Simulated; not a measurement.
System: spinel CdAl₂O₄. Method: PBEsol (plane waves, PAW).

Numerical settings: plane-wave cutoff 520 eV, 8×8×8 k mesh, Fermi–Dirac smearing 0.01 eV, scalar-relativistic PAW data made under PBE.

Cell (relaxed at this level):

```
CELL_PARAMETERS angstrom
      0.00000     4.19020     4.19020
      4.19020     0.00000     4.19020
      4.19020     4.19020     0.00000
ATOMIC_POSITIONS crystal
  Al 0.62500 0.12500 0.62500
  Al 0.12500 0.62500 0.62500
  Al 0.62500 0.62500 0.12500
  Al 0.62500 0.62500 0.62500
  Cd 0.00000 0.00000 0.00000
  Cd 0.25000 0.25000 0.25000
  O  0.39492 0.81524 0.39492
  O  0.43476 0.85508 0.85508
  O  0.39492 0.39492 0.81524
  O  0.85508 0.43476 0.85508
  O  0.39492 0.39492 0.39492
  O  0.85508 0.85508 0.85508
  O  0.81524 0.39492 0.39492
  O  0.85508 0.85508 0.43476
```

Question: Give the computed band gap.

Answer: 
band gap: 2.75 eV

Spin–orbit coupling is not included.

Computed values are for the static lattice.
